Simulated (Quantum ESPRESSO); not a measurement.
## A series of runs on Ce (Fm-3m, 1 atom in the cell)

```xyz
1
Lattice="-2.3860 0.0000 2.3860 0.0000 2.3860 2.3860 -2.3860 2.3860 0.0000" Properties=species:S:1:pos:R:3 pbc="T T T"
Ce     0.0000     0.0000     0.0000
```

Base run A: Quantum ESPRESSO with PBE, SSSP 1.1.2 efficiency (PBE) pseudopotentials, self-consistent single point.

Its settings: ecutwfc = 50 Ry; ecutrho = 400 Ry; occupations = smearing; smearing = gaussian; degauss = 0.0073499 Ry; potentials = {Ce: Ce.GGA-PBE-paw-v1.0.UPF}; K_POINTS = automatic 12 12 12 1 1 1; conv_thr = 1e-09 Ry.

The starting cell comes from a database of computed structures (which also holds hypothetical and non-ambient phases and stackings), without a prior relaxation at this level. Its lattice was rescaled by a random factor within 2.5 % of one. Spin polarisation is off in run A. The f electrons are in the valence without U or exact exchange, which can misplace them near the Fermi level. Spin-orbit terms, which matter for f shells, are left out.

ΔF is the free energy per atom less that of run A. 

| run | change | ΔF (meV/atom) | pressure (GPa) |
|---|---|---|---|
| A | base | 0.00 | -0.69 |
| B | parallel starting moments (0.05 μB); nspin: default → 2 | 0.30 | -0.68 |
| C | parallel starting moments (0.25 μB); nspin: default → 2 | 0.30 | -0.68 |
| D | parallel starting moments (1 μB); nspin: default → 2 | 0.30 | -0.68 |
| E | parallel starting moments (1.5 μB); nspin: default → 2 | 0.30 | -0.68 |

Lowest: runs A, B, C, D, E: all ended within 1 meV/atom. Runs B to E lost their starting moments and ended non-magnetic like run A, so the 0.30 meV/atom between them and run A is numerical, not a magnetic energy. States that were not tried could lie lower.
